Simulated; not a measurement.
Starting structure for a constructed model of the (100) surface of fcc Al, a layer of Pt in place of the second plane (bottom of the slab: a bare face, its two planes held).

```xyz
6
Lattice="2.8581 0.0000 0.0000 0.0000 2.8581 0.0000 0.0000 0.0000 26.5000" Properties=species:S:1:pos:R:3 pbc="T T T"
Al     1.4290     1.4290     8.1076
Al     0.0000     0.0000    10.1285
Al     1.4290     1.4290    12.1495
Al     0.0000     0.0000    14.1705
Pt     1.4290     1.4290    16.2815
Al     0.0000     0.0000    18.3924
```

Level of theory: PBE (plane waves to 420 eV, PAW).

Slab: 6 atoms, 10.3 Å thick at the start (thin: gaps and levels are the slab's own); k 13x13x1, smearing 0.1 eV, dipole-corrected; 2 atoms held, the rest relaxed; held to the start's symmetry, so lower structures may exist; no spin, no spin-orbit, no U. Held atoms (counted from 1): 1, 2.

Problem. Which atoms move most when this structure relaxes, how far, and what energy is gained?

Solution. the energy falls by 0.45 eV. It is one candidate, not shown to be the stable structure of the face. Moves over a fifth of the largest (Å, atoms counted from 1):

```tsv
atom	Δx	Δy	Δz
Al6	0.00	0.00	-0.57
Pt5	0.00	0.00	-0.30
```

Path of the relaxation:

| step | E − E_final (eV) | largest force component (eV/Å) |
|---|---|---|
| 1 | 0.449 | 1.314 |
| 2 | 0.104 | 0.527 |
| 3 | 0.014 | 0.119 |
| 4 | 0.000 | 0.044 |
| 5 | 0.000 | 0.028 |
| 6 | 0.000 | 0.005 |
